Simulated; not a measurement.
Consider a 40-atom cell of (K,Na)NbO3 started in the tetragonal polar perovskite structure, site fractions K 0.875, Na 0.125, short-range order -0.14 in the first shell of the mixed sites (0 is random, a negative value favours unlike neighbours), space group C2 at the end, which keeps the polarisation along the tetragonal axis (at low temperature K-rich (K,Na)NbO3 is rhombohedral instead). Its start:

```
CELL_PARAMETERS angstrom
      0.00000     0.00000     8.35328
      4.02500     8.05021     0.00000
     -8.04998    -0.00001     4.17664
ATOMIC_POSITIONS crystal
  Nb 0.59871 0.25061 0.37385
  Nb 0.09611 0.25035 0.37561
  Nb 0.47422 0.74764 0.62233
  Nb 0.97112 0.75113 0.62590
  Nb 0.34702 0.24887 0.87410
  Nb 0.84655 0.25235 0.87767
  Nb 0.72256 0.74939 0.12615
  Nb 0.22172 0.74965 0.12439
  K  0.27835 0.00065 0.49987
  K  0.77857 0.00011 0.50064
  K  0.15330 0.49991 0.75032
  K  0.65362 0.50009 0.74968
  K  0.02921 0.99989 0.99936
  K  0.52823 0.99935 0.00013
  K  0.40368 0.50000 0.25000
  Na 0.94359 0.50000 0.25000
  O  0.44787 0.25101 0.62523
  O  0.94764 0.25120 0.62578
  O  0.32342 0.74880 0.87422
  O  0.82311 0.74899 0.87477
  O  0.19407 0.25249 0.12626
  O  0.69670 0.24892 0.12447
  O  0.57117 0.75108 0.37553
  O  0.07034 0.74751 0.37374
  O  0.63723 0.00000 0.25000
  O  0.13374 0.00000 0.25000
  O  0.50866 0.50004 0.50000
  O  0.00911 0.50010 0.49704
  O  0.38520 0.99976 0.75072
  O  0.88593 0.00024 0.74928
  O  0.75866 0.49996 0.00000
  O  0.25615 0.49990 0.00296
  O  0.82170 0.25292 0.37403
  O  0.32052 0.25031 0.37409
  O  0.69793 0.74757 0.62145
  O  0.19586 0.74936 0.62365
  O  0.56951 0.25064 0.87635
  O  0.06938 0.25243 0.87855
  O  0.94573 0.74708 0.12597
  O  0.44462 0.74969 0.12591
```

Calculation: PBE (plane waves to 420 eV, PAW). No spin–orbit coupling; the runs are not spin-polarised; PBE gaps are too small against experiment. Its k-point mesh 3×3×3, Fermi–Dirac width 0.01 eV.

Problem. Predict the alloy's volume, bond lengths and gap.

Solution. 
* **volume per atom**: 13.37 Å³
* **K–O bonds**: 2.878 Å on average, from 2.788 to 3.035 (84)
* **K–Nb distances (neighbouring cations, not bonds)**: 3.519 Å on average, from 3.466 to 3.580 (56)
* **Nb–O bonds**: 2.038 Å on average, from 1.833 to 2.385 (48)
* **Na–Nb distances (neighbouring cations, not bonds)**: 3.511 Å on average, from 3.386 to 3.638 (8)
* **check of the structure type**: not passed: over a tenth of the atoms count other neighbours than the ideal type within 1.2 times their shortest bond (scaled by covalent radii), so no mixing enthalpy is given
* **PBE gap over the mesh and a search of the zone**: 1.61 eV
